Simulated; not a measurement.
## Al on the 1x1 (100) surface of rock-salt MgO (cut with top plane Mg + O), one in a 2x2 cell, started at the site 'bridge Mg-O (span 2.1 Å)'

Host crystal: rock-salt MgO, with a band gap (PBE, scalar-relativistic without spin-orbit coupling).

Computed with PBE (plane waves to 420 eV, PAW).

Set-up: 33 atoms, 6.4 Å thick at the start under the adsorbate (thin: gaps and levels are the slab's own); mesh 3x3x1; 0.01 eV smearing; dipole correction on; 16 atoms held, the rest relaxed; start symmetry kept, larger cells not searched; spin-polarised, ending with about 1.0 μB a cell; orders that need a larger cell were not tried, no spin-orbit, no U, no dispersion correction. The slab shows no gap over 0.04 eV on its mesh. At the end it sits on top of an O atom, its only bonded neighbour. In PBE it is, or lies within 0.03 eV of, the lowest of the starts that converged.

adsorption energy against an atom of fcc Al: 2.34 eV
work function of the top face: 3.63 eV
change of the step from the bottom to the top vacuum level, against the clean slab: 1.94 eV
energy released by relaxation: 0.65 eV
height of the binding atom over the mean of the host atoms within 0.3 Å of the top one: 2.121 Å
nearest host atoms of the binding atom: O at 1.95 Å, Mg at 3.03 Å, Mg at 3.03 Å
largest move of a host atom: 0.16 Å
note: in the relaxation the adsorbate left its starting site by 1.1 Å
cost: roughly 7 core-minutes

A negative adsorption energy means that the adsorbate is more stable on the surface than in its reference.
